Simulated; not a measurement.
BP (F-43m), PBEsol with spin-orbit coupling, rigid bands run with an electronic-structure code: band gap 1.10 eV, N_c = 4.09e19 cm⁻³ and N_v = 2.50e19 cm⁻³ at 300 K, conductivity masses of 0.329 mₑ (electrons) and 0.422 mₑ (holes). Take k_BT = 0.02585 eV.

Problem. A film of it is 2 nm thick. Estimate the confinement energies in an infinite well.

Solution. ħ²π²/(2m t²) = 0.376 eV·nm²/(m/mₑ × t²) gives 286 meV for electrons and 223 meV for holes, so the gap would widen to about 1.61 eV. Finite barriers and nonparabolic bands lower this, and with several valleys or bands the heaviest mass along the normal sets the lowest level, not this average.

Problem. What thermal injection velocity √(2k_BT/πm) limits a ballistic channel?

Solution. 9.38e6 cm/s for electrons and 8.28e6 cm/s for holes, a ratio of √(m_h/m_e) = 1.13, for dilute carriers.

Problem. Find the intrinsic carrier density and the intrinsic Fermi level.

Solution. n_i = √(N_c N_v) exp(−E_g/2k_BT) = 3.20e19 × exp(−21.27) = 1.8e10 cm⁻³. The level lies (k_BT/2) ln(N_v/N_c) = -6 meV from mid-gap (positive towards the conduction band). Each 0.1 eV added to the gap lowers n_i by a factor of 6.9.

Rigid, parabolic bands with the computed gap; masses take one relaxation time for all states.
